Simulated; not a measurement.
Where the default PAW files enter, the runs use the earlier of the program's two default sets.

Inside the gap of an insulator the Bloch states are evanescent, with a wavenumber k + iκ along the transport direction.

Given:

```
CELL_PARAMETERS angstrom
      3.20471     0.00000     0.00000
      0.00000     3.20471     0.00000
      1.60235     1.60235     2.26607
ATOMIC_POSITIONS crystal
  B  0.00000 0.00000 0.00000
  P  0.75000 0.25000 0.50000
```

Space group of this cell: F-43m, zinc blende. The cell is taken as given; by LDA its mean pressure is -4.6 GPa.

Transport runs along the normal of the first two printed cell vectors, the (001) plane of the conventional cell.

No gap correction and no spin-orbit coupling; mid-gap is the computed energy nearest the middle.

Question: State the band gap and the smallest decay constant κ at mid-gap according to LDA run with an electronic-structure code.

Answer: Gap 1.18 eV on a 14×14×14 mesh; κ = 0.177 1/Å, at (0.400, 0.400) of the in-plane reciprocal vectors. At the zone centre the slowest state has κ = 0.177 1/Å too: the two are tied within the energy step of 0.07 eV and the 10×10 in-plane mesh.
